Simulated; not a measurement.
A relaxation of cell and atoms of AgGaS2 (I-42d, 8 atoms in the cell) with the program.

Method of the run: PBE (plane waves, PAW).

```
AgGaS2
1.0
   -2.94365     2.94365     5.26382
    2.94365    -2.94365     5.26382
    2.94365     2.94365    -5.26382
Ga Ag S
2 2 4
Direct
  0.50000   0.50000   0.00000
  0.25000   0.75000   0.50000
  0.00000   0.00000   0.00000
  0.75000   0.25000   0.50000
  0.87500   0.83500   0.46000
  0.16500   0.62500   0.04000
  0.37500   0.41500   0.54000
  0.58500   0.12500   0.96000
```

Reference input (self-consistent single point, DFT, PBE, plane waves, default PAW files): kpoints.mp_grid.grid = 4 4 4; hamiltonian.xc = pbe; hamiltonian.pseudopotentials = {kind: paw} (the program's default PAW files); scf.occupations.method = fermi_dirac; scf.occupations.width = 0.02 eV. This run's input differs from it in these lines:

```diff
@@ -22,2 +22,4 @@
   occupations: { method: fermi_dirac, width: 0.02 }
+relax:
+  cell: {}
 output:
```

Log, with long lists cut:

```
   [... SCF lines of the steps left out ...]
relax step   1: F+E_penalty+E_count = -26359.48859343 eV  Δ(F+E_penalty+E_count) = +0.000e0 eV  max|allowed force component| = 7.441e-2 eV/Å  Δτ_max = 0.0000 Å  P = -1.645 GPa  Ω = 182.445 Å³  (6 SCF iters, dr2 threshold 1.00e-7 eV, accepted)
relax step   2: F+E_penalty+E_count = -26359.52534624 eV  Δ(F+E_penalty+E_count) = -3.675e-2 eV  max|allowed force component| = 1.137e-3 eV/Å  Δτ_max = 0.0190 Å  P = -0.321 GPa  Ω = 177.893 Å³  energy of the carried Pulay correction = +9.665e-4 eV  [...]
   [... lines left out ...]
relax step   5: F+E_penalty+E_count = -26359.52955943 eV  Δ(F+E_penalty+E_count) = -8.328e-5 eV  max|allowed force component| = 3.153e-3 eV/Å  Δτ_max = 0.0020 Å  P = -0.002 GPa  Ω = 177.075 Å³  energy of the carried Pulay correction = +1.143e-3 eV  [...]
relax step   6: F+E_penalty+E_count = -26359.52835210 eV  Δ(F+E_penalty+E_count) = +1.207e-3 eV  max|allowed force component| = 3.243e-3 eV/Å  Δτ_max = 0.0000 Å  P = -0.000 GPa  Ω = 177.075 Å³  stress off target by 6.84e-3 GPa  SCF on the basis [...]
basis re-selected at this cell: Δ(F+E_penalty+E_count) = +1.207e-3 eV, ΔP = +0.002 GPa vs the last step
the relaxation is at rest under the 8 symmetry operations that the run kept from its start: a minimum is not shown …
Free energy (F): -26359.528352 eV
Internal energy: -26359.528352 eV  (E = F + TS)
E sigma→0 (E₀):  -26359.528352 eV
Fermi energy:    7.331266 eV
--- Forces (eV/Å), atoms counted from 1 ---
  atom   1  Ga     0.00000000     0.00000000    -0.00000000
  atom   2  Ga     0.00000000     0.00000000    -0.00000000
   [... lines left out ...]
  cell:  # Å, volume = 177.0753 Å³
   [... lines left out ...]
    - { symbol: S, position: [0.8749999999999998, 0.8387650044538363, 0.4637650044538364] }
    - { symbol: S, position: [0.16123499554616336, 0.6249999999999998, 0.03623499554616347] }
    - { symbol: S, position: [0.3749999999999999, 0.4112349955461634, 0.5362349955461634] }
    - { symbol: S, position: [0.5887650044538366, 0.12499999999999994, 0.9637650044538366] }
```

The run converged. 

Summary of the result:
* **Free energy E − TS (on the zero of these files)**: -26359.5284 eV
* **Top of the valence band (on the code's own zero)**: 6.87 eV
* **Gap on the k-point mesh**: 0.92 eV
* **Pressure**: 0.00 GPa
* **Largest force (vector length)**: 0.003 eV/Å
* **Final cell**: a = b = c = 6.700 Å, α = β = 128.96°, γ = 75.08°
* **Final volume per atom**: 22.13 Å³
* **Relaxation steps**: 6

The starting cell has typed, rounded lattice constants, without a prior relaxation at this level. Its lattice was rescaled by a random factor within 2.5 % of one. The relaxation keeps the symmetry of its start, so its end need not be a minimum. The program's pressure includes its estimate of the finite-basis (Pulay) stress.

Cost on one core of a shared machine: roughly 40 s.

Keys are those of the program.
